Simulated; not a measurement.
Start from HfO2 in the fluorite structure (space group Fm-3m, No. 225; a = 5.0976 Å). Axes: x, y, z lie along the cube axes.

Calculations: Kohn–Sham DFT with the PBE functional, run with PAW and 420 eV plane waves, no spin-orbit coupling.

Now apply this change: compressive biaxial strain of 0.50 % in the plane normal to [001], as in epitaxy on a mismatched substrate; the out-of-plane cell vector and the atoms relax.

How does this affect the in-plane stress?

The mean in-plane stress (compression positive) comes out as +3.1 GPa.

Predict the new energy relative to the base.

The energy goes up by 1.1 meV/atom.

Stability against distortions was not tested. This is not the structure that HfO2 has at room temperature and ambient pressure.
